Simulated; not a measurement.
For cubic perovskite LaAlO3 (cubic high-temperature phase), PBE (PAW) gives:

```
Item                 Result
------------------  -------
lattice constant a  3.812 Å
bulk modulus        192 GPa
```

Q: What does r²SCAN+rVV10 (PAW) give for the same quantities?

A: 
- lattice constant a: 3.777 Å (decreases by 0.9 %)
- bulk modulus: 217 GPa (increases by 13 %)

For comparison: bulk modulus 215 ± 4 GPa (measured, room temperature, not corrected to a static lattice, cubic phase above 14 GPa, extrapolated to zero pressure; as tabulated in Guennou et al. (2011), arXiv:1105.1276).

Changes are worked out from the printed values.

Unless a cell is named, each level is at its own relaxed cell (PBE 11.08, r²SCAN+rVV10 10.78 Å³/atom).

Caveats: the relaxation could not lower the start's symmetry, so the cell can be a saddle point above a distorted one (PBE, r²SCAN+rVV10). The program's density-functional and Hartree–Fock values are scalar-relativistic unless marked +SOC, with PAW data made under PBE.

The program is an electronic-structure code.
